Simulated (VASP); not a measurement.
ZrN: energy against strain

ZrN (rock salt, Fm-3m, 11.608 Å³/atom and stress up to 0.01 GPa in the relaxed cell, cube axes along x, y and z) under an equal strain ε along x and y, with z held. LDA in VASP (plane waves, PAW), 600 eV, 16×16×16 Γ-centred mesh, Methfessel-Paxton smearing 0.10 eV; ions are relaxed, or left where forces stay under 0.02 eV/Å, within the symmetry of each cell.

Here s stands for strain and y for E less E0.

```csv
strain (%),E less E0 (meV/atom)
-3.00,?
-1.50,13.01
-1.00,5.77
-0.50,1.50
0.00,0.00
0.50,1.15
1.00,4.78
1.50,10.77
```

The 7 complete rows are fitted with a parabola, y against s. Least squares gives y = 0.000 - 0.6464·s + 5.2833·s². Residuals (row less fit): 0.153, -0.160, -0.144, 0.000, 0.152, 0.143, -0.148; standard error 0.184 (degrees of freedom: 4). Twice the quadratic coefficient over the volume, 2 × 5.2833 meV × 10⁴ × 0.1602 / 11.608 Å³, is the elastic constants 2(C11 + C12) = about 1500 GPa.

**Question.** What does the fit predict for y at s = -3.00, and how far is the calculated value from it?

**Answer.** y = 0.000 - 0.6464 × (-3.0) + 5.2833 × (-3.0)² = 49.489 meV/atom. The calculation gives 54.25 meV/atom, 4.761 meV/atom above the prediction (8.8 % of the range of y in the table). The row lies outside the fitted rows, so this is an extrapolation. From the scatter of the fitted rows alone, a prediction at this place has a standard error of 0.703 meV/atom, so the miss is 6.8 times that.

A polynomial of degree 3 through the 12 other runs of the series gives 54.02 there, so most of the miss is curvature that the fit leaves out. In a metal these values are sensitive to mesh and smearing; energies are taken to zero smearing, stresses follow the free energy. The runs aren't spin-polarised. For ZrN: the electron count is odd and the run is not spin-polarised, which forces a metal. Rows are the converged runs of the series near zero and its far end, less any whose ions stayed unrelaxed beside relaxed ones; series whose fitted rows scatter by over a few per cent of the range, as at a crossing or softening among them, aren't shown in this form. Most that stay on the fit to the last digits aren't either.
